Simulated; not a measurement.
# Nb on the Li site (Nb_Li) (ferroelectric LiNbO3 host)

Calculation: PBE, PAW (plane waves to 420 eV). The supercell holds 120 host sites (2×2×1 repeats of a cell of 30 atoms), with a 2×2×2 Γ-centred k-point sampling for the final energies. Site at the start: the Li site. Energies of charged states are corrected for periodic images (point charge plus alignment at distant sites). Dielectric constants: PBE linear response of the host. Host gap at this level: 3.53 eV. Finite-size and sampling errors can reach tenths of an eV here. Levels are measured in PBE's own, too narrow, gap. Spin–orbit coupling is left out. Each state is the lowest found from its start.

Charges with a result: +3, +2, +1, 0, −1. Others weren't obtained, and one of them could lie lower, also by skipping a charge.

| charge | moment (μB) | point group | largest move off a lattice site (Å) | image correction with alignment (eV) |
|---|---|---|---|---|
| +3 | 1.0 | – | 0.22 | 1.01 |
| +2 | not spin-polarised | C1 | 0.31 | 0.62 |
| +1 | 1.0 | C1 | 0.31 | 0.28 |
| 0† | not spin-polarised | – | 0.32 | 0.00 |
| −1† | quenched | – | 0.32 | -0.26 |

† Not settled in this cell, so no level is given: charge 0: carriers not clearly localised; charge −1: a level filled in part, carriers not clearly localised.

Point groups are those of the whole cell at tolerances of 0.03 and 0.1 Å ("near" where only the looser one holds); a dash means that none is given, as for the unsettled states and for charge +3, which is settled.

Starting moments that weren't kept: charge −1 began with 1 μB and ended with 0.0.

Transition levels above the valence-band maximum: ε(+3/+2) = 2.87 eV; ε(+2/+1) = 3.23 eV. With a charge missing or unsettled, these needn't be thermodynamic levels.

Flagged in the runs: a host whose relaxation on this sampling wasn't shown to rest, a strain field that reaches the edge of the cell.

All states together cost very roughly 14 core-hours.
